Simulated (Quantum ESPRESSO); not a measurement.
# One base run on Ti4SnO10 (P-1, 30 atoms in the cell) and variants with one or more settings moved

```yaml
crystal:
  lattice:
    - [4.65006, 0.00000, 0.00000]
    - [-0.00258, 5.52576, 0.00000]
    - [-0.00312, -2.58720, 12.58324]
  atoms:
    - { symbol: Ti, position: [0.50169, 0.09031, 0.90339] }
    - { symbol: Ti, position: [0.49831, 0.90969, 0.09661] }
    - { symbol: Ti, position: [0.50000, 0.50000, 0.50000] }
    - { symbol: Ti, position: [0.99524, 0.79926, 0.70012] }
    - { symbol: Ti, position: [0.00476, 0.20074, 0.29988] }
    - { symbol: Ti, position: [0.00000, 0.00000, 0.50000] }
    - { symbol: Ti, position: [0.98242, 0.40300, 0.09828] }
    - { symbol: Ti, position: [0.01758, 0.59700, 0.90172] }
    - { symbol: Sn, position: [0.49857, 0.69990, 0.29861] }
    - { symbol: Sn, position: [0.50143, 0.30010, 0.70139] }
    - { symbol: O, position: [0.81750, 0.54696, 0.76317] }
    - { symbol: O, position: [0.18250, 0.45304, 0.23683] }
    - { symbol: O, position: [0.80204, 0.74979, 0.56305] }
    - { symbol: O, position: [0.19796, 0.25021, 0.43695] }
    - { symbol: O, position: [0.81811, 0.94400, 0.36065] }
    - { symbol: O, position: [0.18189, 0.05600, 0.63935] }
    - { symbol: O, position: [0.80166, 0.14786, 0.16023] }
    - { symbol: O, position: [0.19834, 0.85214, 0.83977] }
    - { symbol: O, position: [0.80623, 0.34434, 0.96109] }
    - { symbol: O, position: [0.19377, 0.65566, 0.03891] }
    - { symbol: O, position: [0.69889, 0.03343, 0.76632] }
    - { symbol: O, position: [0.30111, 0.96657, 0.23368] }
    - { symbol: O, position: [0.69984, 0.24511, 0.55520] }
    - { symbol: O, position: [0.30016, 0.75489, 0.44480] }
    - { symbol: O, position: [0.69874, 0.64492, 0.15328] }
    - { symbol: O, position: [0.30126, 0.35508, 0.84672] }
    - { symbol: O, position: [0.69424, 0.84602, 0.96180] }
    - { symbol: O, position: [0.30576, 0.15398, 0.03820] }
    - { symbol: O, position: [0.69976, 0.43475, 0.36449] }
    - { symbol: O, position: [0.30024, 0.56525, 0.63551] }
```

Base run A: LDA (PZ), GBRV 1.5 ultrasoft (LDA) pseudopotentials (Quantum ESPRESSO 7.5), self-consistent single point.

Its settings: ecutwfc = 50 Ry; ecutrho = 400 Ry; occupations = smearing; smearing = gauss; degauss = 0.0036749 Ry; potentials = {Ti: ti_lda_v1.4.uspp.F.UPF, Sn: sn_lda_v1.4.uspp.F.UPF, O: o_lda_v1.2.uspp.F.UPF}; K_POINTS = automatic 3 3 1 0 0 0; conv_thr = 1e-10 Ry; mixing_beta = 0.4.

The starting cell comes from a database of computed structures (which also holds hypothetical and non-ambient phases and stackings), without a prior relaxation at this level. Its lattice was rescaled by a random factor within 2.5 % of one. In the base run, with a pressure of about -7 GPa the cell is away from its equilibrium volume at this level.

ΔF is the free energy per atom less that of run A. A dash stands where there is no value to compare (another energy zero or no entropy term, no result, no spin, no clean gap, or a mesh too coarse for one). Total energies depend on the potentials, the functional and any Hubbard or dispersion term, so they are compared only between runs that share all of them.

Runs:
- B: nosym: default → true
- C: ecutwfc: 50 Ry → 85 Ry; ecutrho: 400 Ry → default; pseudopotentials: {Ti: ti_lda_v1.4.uspp.F.UPF, Sn: sn_lda_v1.4.uspp.F.UPF, O: o_lda_v1.2.uspp.F.UPF} → {Ti: Ti.upf, Sn: Sn.upf, O: O.upf}; input_dft: default → pz
- D: conv_thr: 1e-10 Ry → 7.3e-07 Ry
- E: ecutwfc: 50 Ry → 55 Ry; ecutrho: 400 Ry → 440 Ry; pseudopotentials: {Ti: ti_lda_v1.4.uspp.F.UPF, Sn: sn_lda_v1.4.uspp.F.UPF, O: o_lda_v1.2.uspp.F.UPF} → {Ti: ti_pbe_v1.4.uspp.F.UPF, Sn: Sn_pbe_v1.uspp.F.UPF, O: O.pbe-n-kjpaw_psl.0.1.UPF}; input_dft: default → vdw-df-cx [vdW-DF-cx]
- F: ecutwfc: 50 Ry → 30 Ry; ecutrho: 400 Ry → 240 Ry
- G: mixing_beta: 0.4 → 0.2; mixing_mode: default → plain
- H: tqr: default → true

```csv
run,ΔF (meV/atom),pressure (GPa),largest force (eV/Å),gap on the mesh (eV)
A,0.00,-6.92,0.093,1.788
B,0.00,-6.92,0.093,1.788
C,–,-5.52,0.125,1.813
D,0.00,-6.92,0.093,1.788
E,–,0.28,0.159,1.892
F,116.1,-18.46,0.081,1.791
G,0.00,-6.92,0.093,1.788
H,-0.03,-7.75,0.092,1.788
```

Run C against A: Run C uses PseudoDojo fully relativistic norm-conserving potentials made for PBE, here run with LDA, so the functional and the potentials don't match. The pressure goes from -6.92 to -5.52 GPa, the largest force goes from 0.093 to 0.125 eV/Å and the gap on the mesh goes from 1.788 to 1.813 eV.

Run H against A: The free energy stays essentially unchanged (within 1 meV/atom), the pressure goes from -6.92 to -7.75 GPa, the largest force hardly changes (0.093 to 0.092 eV/Å) and the gap on the mesh stays at 1.788 eV.

Run F against A: The free energy rises by 116 meV/atom, the pressure goes from -6.92 to -18.46 GPa, the largest force goes from 0.093 to 0.081 eV/Å and the gap on the mesh hardly changes (1.788 to 1.791 eV). The cell is the same, so the shifts in energy and pressure are artefacts of the low cutoff.
